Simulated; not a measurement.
GaN (P6_3mc), PBE with spin-orbit coupling, rigid bands: Condition of this run: biaxial stress in the c plane of -16 GPa (compression positive) (the target of the relaxation). band gap 1.36 eV, N_c = 1.41e18 cm⁻³ and N_v = 2.17e19 cm⁻³ at 300 K, conductivity masses along x (a = (3.33, 0.00, 0.00) Å; b = (-1.66, 2.88, 0.00) Å; c = (0.00, 0.00, 5.07) Å) of 0.152 mₑ (electrons) and 1.76 mₑ (holes). Take k_BT = 0.02585 eV.

Find the intrinsic carrier density and the intrinsic Fermi level.

n_i = √(N_c N_v) exp(−E_g/2k_BT) = 5.53e18 × exp(−26.30) = 2.1e7 cm⁻³. The level lies (k_BT/2) ln(N_v/N_c) = 35 meV from mid-gap (positive towards the conduction band). Each 0.1 eV added to the gap lowers n_i by a factor of 6.9.

A film of it is 8 nm thick, with its normal along the direction named. Estimate the confinement energies in an infinite well.

ħ²π²/(2m t²) = 0.376 eV·nm²/(m/mₑ × t²) gives 38.7 meV for electrons and 3.34 meV for holes, so the gap would widen to about 1.40 eV. Finite barriers and nonparabolic bands lower this, and with several valleys or bands the heaviest mass along the normal sets the lowest level, not this average.

What thermal injection velocity √(2k_BT/πm) limits a ballistic channel along the direction named?

1.38e7 cm/s for electrons and 4.06e6 cm/s for holes, a ratio of √(m_h/m_e) = 3.40, for dilute carriers.

Rigid, parabolic bands with the computed gap; masses take one relaxation time for all states. Geometry: cell and atoms relaxed with PBEsol.
